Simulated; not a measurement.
## Fe: biaxial strain −0.57 %, plane normal [111], relaxed out of plane

The parent structure is Fe in the bcc (W type) structure (space group Im-3m, No. 229; a = 2.8318 Å; ferromagnetic). Axes: x, y, z lie along the cube axes.

The change: biaxial strain −0.57 %, plane normal [111], relaxed out of plane (Cartesian); in-plane vectors clamped, the third vector and the atoms free.

The values are results of PBE, spin-orbit coupling left out, not measurements. k-mesh 23×23×23 (Γ-centred); smearing 0.05 eV (Fermi–Dirac).

The volume per atom drops by 0.08 Å³, from 11.35 Å³ to 11.27 Å³ and the space group goes from Im-3m (No. 229) to R-3m (No. 166). The shortest interatomic distance shrinks by 0.011 Å, from 2.452 Å to 2.441 Å and the energy increases by 0.9 meV/atom. The pressure (mean of the normal stresses, compression positive) goes from zero to 1.5 GPa and the band gap is still zero. The magnetic state is still ferromagnetic and the largest site moment stays essentially unchanged (2.22 μB against 2.21 μB). The out-of-plane strain comes out as +0.43 % (rough) and the mean in-plane stress (compression positive) comes out as +2.2 GPa (rough).

Other magnetic orders, which the real material may have, were not ruled out. Without a gap, meshes like the base's 23×23×23 leave anisotropic stresses uncertain by several tenths of a GPa, and small strain energies with them. Whether these cells are dynamically stable was not tested.
